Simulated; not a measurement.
C (diamond structure), cut as [110] fin, 4.20 nm by 1.26 nm, 6 periods a cell, H-ended. Cell contents C1584H348; atoms relaxed. Basis: localised support functions (accuracy medium) on a full density matrix. k-points: zone centre alone; occupations: fixed; spin polarisation not allowed. No spin-orbit coupling.

 The period along the axis is held at the bulk value.

**Question.** What electronic structure (gap or metallic character, levels against vacuum) does the program with PBE, support functions at accuracy medium on the grid of 420 eV give?

**Answer.** 
| Quantity | Result |
|---|---|
| electronic character | not metallic |
| gap at the zone centre of the supercell (an upper bound where the edges lie off it) | 1.93 eV |
| depth of the highest filled level under the vacuum level | 3.33 eV |
| depth of the lowest empty level under the vacuum level | 1.40 eV |
| weight of the highest filled level on the ending and the atoms that carry it | 0.02 |
| weight of the lowest empty level on the ending and the atoms that carry it | 0.95 |
| number of neighbours within 1.854 Å (ending not counted) | 3 for 348 atoms, 4 for 1236 atoms |
| mean C-C distance (least to greatest) | 1.548 Å (1.523 to 1.622) |
